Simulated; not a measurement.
Start from ZnS in the zinc blende structure (space group F-43m, No. 216; a = 5.443 Å).

(Cell as relaxed with PBE.)

Levels (PAW): PBE (420 eV, no spin-orbit coupling); PBEsol (420 eV, scalar-relativistic without spin-orbit coupling).

Each level relaxes its own structure.

```tsv
base	PBE	PBEsol
volume per atom	20.16 Å³	19.21 Å³
lattice parameter a	5.443 Å	5.357 Å
band gap	2.02 eV	2.09 eV
```

One thing is altered: electrons 7.0×10^20 cm⁻³, on a uniform background at fixed cell.

| quantity | PBE | PBEsol |
|---|---|---|
| shift of the gap caused by the change | -0.02 eV | ? |
| gap between the host's bands | 2.00 eV | ? |
| gap character | direct at Γ | ? |
| Fermi level relative to the doped band's edge (positive inside the band; to 0.05 eV) | +1.00 eV | ? |

Question: Given the PBE results, estimate those of PBEsol.

Answer: 
- shift of the gap caused by the change, PBEsol: -0.01 eV
- gap between the host's bands, PBEsol: 2.07 eV
- gap character, PBEsol: direct at Γ
- Fermi level relative to the doped band's edge (positive inside the band; to 0.05 eV), PBEsol: +1.00 eV

PBE's gap between the host's bands lies 0.07 eV below PBEsol's; the two agree on the gap character and Fermi level from band edge. Neither level is exact; PBEsol is the comparison here, not a measurement.

Charged cell with a jellium background: band edges are those of the host's band count, energies are not comparable with the neutral cell, and many-body gap narrowing is missing. Stability against distortions was not tested.
